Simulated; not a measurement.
Given:

End structure of the (221) surface of germanium, Cl on a one-bond Ge at depth 1.9 Å, H on the other 7 dangling bonds (bottom of the slab: built like the top, H on every dangling bond, free):

```yaml
crystal:
  lattice:
    - [8.14587, 0.00000, 0.00000]
    - [0.00000, 12.21881, 0.00000]
    - [0.00000, 0.00000, 28.50000]
  atoms:
    - { symbol: Ge, position: [0.50000, 0.61163, 0.34212] }
    - { symbol: Ge, position: [0.00000, 0.61164, 0.34212] }
    - { symbol: Ge, position: [0.24997, 0.71921, 0.35839] }
    - { symbol: Ge, position: [0.75003, 0.71921, 0.35839] }
    - { symbol: Ge, position: [0.75002, 0.33463, 0.37584] }
    - { symbol: Ge, position: [0.24998, 0.33463, 0.37584] }
    - { symbol: Ge, position: [0.50000, 0.44469, 0.39107] }
    - { symbol: Ge, position: [0.00000, 0.44473, 0.39107] }
    - { symbol: Ge, position: [0.00000, 0.05718, 0.40935] }
    - { symbol: Ge, position: [0.50000, 0.05698, 0.40939] }
    - { symbol: Ge, position: [0.74993, 0.16700, 0.42480] }
    - { symbol: Ge, position: [0.25007, 0.16700, 0.42480] }
    - { symbol: Ge, position: [0.25014, 0.77789, 0.44147] }
    - { symbol: Ge, position: [0.74986, 0.77789, 0.44147] }
    - { symbol: Ge, position: [0.00000, 0.88878, 0.45818] }
    - { symbol: Ge, position: [0.50000, 0.88893, 0.45828] }
    - { symbol: Ge, position: [0.50000, 0.50000, 0.47474] }
    - { symbol: Ge, position: [0.00000, 0.50000, 0.47474] }
    - { symbol: Ge, position: [0.25000, 0.61111, 0.49158] }
    - { symbol: Ge, position: [0.75000, 0.61111, 0.49158] }
    - { symbol: Ge, position: [0.75000, 0.22222, 0.50842] }
    - { symbol: Ge, position: [0.25000, 0.22222, 0.50842] }
    - { symbol: Ge, position: [0.50000, 0.33333, 0.52526] }
    - { symbol: Ge, position: [0.00000, 0.33333, 0.52526] }
    - { symbol: Ge, position: [0.00000, 0.94701, 0.54192] }
    - { symbol: Ge, position: [0.50000, 0.94509, 0.54199] }
    - { symbol: Ge, position: [0.74916, 0.05647, 0.55925] }
    - { symbol: Ge, position: [0.25084, 0.05647, 0.55925] }
    - { symbol: Ge, position: [0.25307, 0.66507, 0.57543] }
    - { symbol: Ge, position: [0.74693, 0.66507, 0.57543] }
    - { symbol: Ge, position: [0.00000, 0.77433, 0.58847] }
    - { symbol: Ge, position: [0.50000, 0.77750, 0.59106] }
    - { symbol: Ge, position: [0.50000, 0.38905, 0.60889] }
    - { symbol: Ge, position: [0.00000, 0.38849, 0.60900] }
    - { symbol: Ge, position: [0.24998, 0.49820, 0.62457] }
    - { symbol: Ge, position: [0.75002, 0.49820, 0.62457] }
    - { symbol: Ge, position: [0.74911, 0.11498, 0.64234] }
    - { symbol: Ge, position: [0.25089, 0.11498, 0.64234] }
    - { symbol: Ge, position: [0.50000, 0.22326, 0.65812] }
    - { symbol: Ge, position: [0.00000, 0.22184, 0.65820] }
    - { symbol: H, position: [0.50000, 0.57686, 0.28954] }
    - { symbol: H, position: [0.00000, 0.57679, 0.28955] }
    - { symbol: H, position: [0.24993, 0.82306, 0.32673] }
    - { symbol: H, position: [0.75007, 0.82306, 0.32673] }
    - { symbol: H, position: [0.75024, 0.30011, 0.32318] }
    - { symbol: H, position: [0.24976, 0.30011, 0.32318] }
    - { symbol: H, position: [0.00000, 0.02314, 0.35663] }
    - { symbol: H, position: [0.50000, 0.02306, 0.35668] }
    - { symbol: Cl, position: [0.00000, 0.81806, 0.66445] }
    - { symbol: H, position: [0.50000, 0.81052, 0.64373] }
    - { symbol: H, position: [0.25053, 0.53300, 0.67709] }
    - { symbol: H, position: [0.74947, 0.53300, 0.67709] }
    - { symbol: H, position: [0.74702, 0.01143, 0.67387] }
    - { symbol: H, position: [0.25298, 0.01143, 0.67387] }
    - { symbol: H, position: [0.50000, 0.25925, 0.71052] }
    - { symbol: H, position: [0.00000, 0.25788, 0.71059] }
```

Slab: 56 atoms, 12.1 Å thick at the start with caps and adatoms (thin: gaps and levels are the slab's own); k 4x3x1, smearing 0.025 eV, dipole-corrected; 8 atoms held, the rest relaxed; held to the start's symmetry, so lower structures may exist; no spin, no spin-orbit, no U. In PBE it is, or lies within 0.01 eV a 1x1 cell of, the lowest of the 4 structures of its composition computed so far; larger cells were not tried.

Problem. What is the computed gap of the slab on its k-mesh (unnamed code with PBE)?

Solution. 0.64 eV

Problem. Predict the highest filled level below the top vacuum level from PBE.

Solution. 4.69 eV
